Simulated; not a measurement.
GaAs (F-43m) under biaxial stress in (111) (compression positive): band gap by r2SCAN with spin-orbit coupling, rigid bands (plane waves, PAW). The unloaded cell, whose axes the loads refer to:

```xyz
2
Lattice="0.0000 2.8293 2.8293 2.8293 0.0000 2.8293 2.8293 2.8293 0.0000" Properties=species:S:1:pos:R:3 pbc="T T T"
Ga     0.0000     0.0000     0.0000
As     1.4147     1.4147     1.4147
```

| biaxial stress in (111) (compression positive) (GPa) | volume per atom (Å³) | band gap (eV) |
|---|---|---|
| -4.8 | 23.92 | ? |
| -2.4 | 23.22 | 0.61 |
| -1.2 | 22.92 | 0.76 |
| 0 | 22.65 | 0.89 |
| 1.2 | 22.40 | 0.95 |
| 2.4 | 22.16 | 0.99 |
| 3.6 | 21.94 | 1.01 |

Question: Fit a straight line to band gap against the load over the rows given, and predict the row at -4.8 GPa.

Answer: The means are x̄ = 0.600 GPa and ȳ = 0.8683; Σ(x − x̄)(y − ȳ) = 1.650 and Σ(x − x̄)² = 25.20, so the slope is 65.5 meV per GPa, and the rows given lie within 62 meV of the line. At -4.8 GPa the line gives 0.51 eV; the calculation gives 0.31 eV, 66 % from it, so the trend bends or changes character over this range.

 Stresses and pressures are the targets of the relaxation. Gaps are resolved to about 0.01 eV. The structure type is held at every load. Geometry: cell and atoms relaxed with PBEsol.
